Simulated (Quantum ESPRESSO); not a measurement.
## Sensitivity of a calculation on ScBiO3 (R-3, 10 atoms in the cell) to its settings

```yaml
crystal:
  lattice:
    - [2.88730, -1.66699, 5.09350]
    - [0.00000, 3.33397, 5.09350]
    - [-2.88730, -1.66699, 5.09350]
  atoms:
    - { symbol: Sc, position: [0.85137, 0.85137, 0.85137] }
    - { symbol: Sc, position: [0.14863, 0.14863, 0.14863] }
    - { symbol: Bi, position: [0.63696, 0.63696, 0.63696] }
    - { symbol: Bi, position: [0.36304, 0.36304, 0.36304] }
    - { symbol: O, position: [0.97711, 0.20626, 0.55338] }
    - { symbol: O, position: [0.02289, 0.79374, 0.44662] }
    - { symbol: O, position: [0.55338, 0.97711, 0.20626] }
    - { symbol: O, position: [0.44662, 0.02289, 0.79374] }
    - { symbol: O, position: [0.20626, 0.55338, 0.97711] }
    - { symbol: O, position: [0.79374, 0.44662, 0.02289] }
```

Base run A: LDA (PW92), PseudoDojo standard norm-conserving (LDA) pseudopotentials (Quantum ESPRESSO), self-consistent single point.

Its settings: ecutwfc = 85 Ry; occupations = fixed; potentials = {Sc: Sc.upf, Bi: Bi.upf, O: O.upf}; K_POINTS = automatic 3 3 3 0 0 0; nbnd = 48; conv_thr = 1e-10 Ry; mixing_beta = 0.7.

The starting cell comes from a database of computed structures (which also holds hypothetical and non-ambient phases and stackings), without a prior relaxation at this level. Its lattice was rescaled by a random factor within 2.5 % of one. Spin-orbit coupling is off. In the base run, with a pressure of about -13 GPa the cell is away from its equilibrium volume at this level.

ΔF is the free energy per atom less that of run A. A dash stands where there is no value to compare (another energy zero or no entropy term, no result, no spin, no clean gap, or a mesh too coarse for one). Total energies depend on the potentials, the functional and any Hubbard or dispersion term, so they are compared only between runs that share all of them.

Run A gave: pressure (GPa) -13.45; largest force (eV/Å) 0.443; gap on the mesh (eV) 2.479.

Runs:
- B: lattice scaled by 0.97
- C: HUBBARD: default → ortho-atomic; U Sc-3d 8 eV [LDA (PW92)+U]
- D: occupations: fixed → smearing; nbnd: 48 → default; smearing: default → marzari-vanderbilt; degauss: default → 0.036749 Ry
- E: ecutrho: default → 510 Ry
- F: K_POINTS: automatic 3 3 3 0 0 0 → automatic 3 3 3 1 1 1
- G: mixing_ndim: default → 4
- H: mixing_beta: 0.7 → 0.05
- I: mixing_beta: 0.7 → 0.5; mixing_mode: default → local-TF

Question: What does run C change against A?

Answer: The pressure goes from -13.45 to -8.01 GPa, the largest force goes from 0.443 to 0.503 eV/Å and the gap on the mesh goes from 2.479 to 2.410 eV.

Question: What does run F change against A?

Answer: The free energy is nearly the same (within 1 meV/atom), the pressure stays at -13.45 GPa, the largest force stays at 0.443 eV/Å and the gap on the mesh goes from 2.479 to 2.055 eV.

| run | ΔF (meV/atom) | pressure (GPa) | largest force (eV/Å) | gap on the mesh (eV) |
|---|---|---|---|---|
| A | 0.00 | -13.45 | 0.443 | 2.479 |
| B | -62.3 | -1.09 | 0.157 | 2.647 |
| C | – | -8.01 | 0.503 | 2.410 |
| D | 0.50 | -13.44 | 0.443 | 2.479 |
| E | 0.00 | -13.45 | 0.443 | 2.479 |
| F | -0.16 | -13.45 | 0.443 | 2.055 |
| G | 0.00 | -13.45 | 0.443 | 2.479 |
| H | 0.00 | -13.45 | 0.443 | 2.479 |
| I | 0.00 | -13.45 | 0.443 | 2.479 |
